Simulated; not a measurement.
Terminations of the (110) surface of bcc Ta, measured from the surface 'clean 1x1'. Atoms come from or go to: Au: fcc Au, Mn: fcc-type Mn, layered antiferromagnet, Mo: bcc Mo, Rh: fcc Rh, Ru: hcp Ru, Se: trigonal Se, Si: silicon, Ta: bcc Ta, Te: trigonal Te, Zn: hcp Zn, Zr: hcp Zr. ΔE is the energy of forming the row's surface from that one (negative: more stable at these reservoirs); the vacuum level's shift is aligned on the shared bottom. No zero-point or thermal terms. These are constructed structures in small cells; real faces may alloy, dewet or reconstruct in larger ones, and not all known structures of the face are among them. Slabs of six planes, plus any added layer, Fermi-Dirac smearing of 0.1 eV. Bottom of the slabs: a bare face, its two planes held. Relaxed from the named starts with such symmetry as they have, on meshes of like density; energies extrapolated to zero smearing; no spin-orbit coupling, no U. Spin-polarised runs, if any, are marked in brackets, and their order is one that fits the cell; the others ran without spin. A dash marks a value that is undefined for that row (no clear gap, or no work function of a gapped slab) or was not read reliably on its mesh.

The numbers are results of PBE (plane waves to 420 eV, PAW), not measurements.

```tsv
surface	atoms added per 1x1	ΔE per 1x1 (eV)	shift of the vacuum level (eV)	work function (eV)
a layer of Au in place of the second plane	+1 Au, -1 Ta	0.33	0.22	4.96
a pseudomorphic layer of Zr in the host's stacking	+1 Zr	-0.25	-0.43	4.30
a cell of two sites (a+b, b-a) surface alloy, Mn on one Ta site of the top plane [spin, 1.9 μB a cell]	+0.5 Mn, -0.5 Ta	0.04	-0.46	4.26
a pseudomorphic layer of Rh in the host's stacking	+1 Rh	-0.84	-0.34	4.39
a cell of two sites (a+b, b-a) surface alloy, Si on one Ta site of the top plane	+0.5 Si, -0.5 Ta	-0.64	-0.63	4.11
a cell of two sites (a+b, b-a) layer of Se, one a cell, on the site that continues the host's stacking	+0.5 Se	-1.44	0.20	4.93
a layer of Ru in place of the second plane	+1 Ru, -1 Ta	…	-0.15	4.57
a cell of two sites (a+b, b-a) layer of Te, one a cell, on the site that continues the host's stacking	+0.5 Te	…	-0.32	4.41
a layer of Mo in place of the third plane	+1 Mo, -1 Ta	…	0.07	4.79
a layer of Si in place of the second plane	+1 Si, -1 Ta	…	0.22	4.95
a layer of Zn in place of the second plane	-1 Ta, +1 Zn	0.61	0.32	5.05
a layer of Si in place of the third plane	+1 Si, -1 Ta	-0.66	0.11	4.84
```

Q: Fill in the missing entries.

A: 
- a layer of Ru in place of the second plane, ΔE per 1x1 (eV): -0.17
- a cell of two sites (a+b, b-a) layer of Te, one a cell, on the site that continues the host's stacking, ΔE per 1x1 (eV): -1.16
- a layer of Mo in place of the third plane, ΔE per 1x1 (eV): -0.18
- a layer of Si in place of the second plane, ΔE per 1x1 (eV): -0.42
